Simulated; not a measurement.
```yaml
crystal:
  lattice:
    - [16.00000, 0.00000, 0.00000]
    - [0.00000, 15.50000, 0.00000]
    - [0.00000, 0.00000, 2.44287]
  atoms:
    - { symbol: Fe, position: [0.35829, 0.50000, 0.31354] }
    - { symbol: Fe, position: [0.42914, 0.37331, 0.68645] }
    - { symbol: Fe, position: [0.42914, 0.62669, 0.68645] }
    - { symbol: Fe, position: [0.50000, 0.50000, 0.00000] }
    - { symbol: Fe, position: [0.57086, 0.37331, 0.31355] }
    - { symbol: Fe, position: [0.57086, 0.62669, 0.31355] }
    - { symbol: Fe, position: [0.64171, 0.50000, 0.68646] }
```

These are PBE (plane waves to 420 eV, PAW) values and carry that method's errors. Mesh 1×1×26. Collinear spin, started with parallel moments, and moments remain. Isolated but for its images some 11 Å away. A model structure. Symmetry and one short period hold its shape; lower forms weren't sought. No Hubbard term is applied. Fermi–Dirac width 0.05 eV. Buckling under compression is shut out by symmetry and the short period.

Q: Say what this body is, and give its properties.

A: Bare Fe wire along [111], 7 atoms a period. An idealised model, cut from the bulk lattice.
largest distance between nuclei across the axis: 4.53 Å
energy over the bulk Fe: +1155 meV/atom
net spin moment: 20.18 μB a period
PBE gap: none (under 0.01 eV)
work function (PBE): 4.17 eV
axial stiffness dF/dε: 112 nN
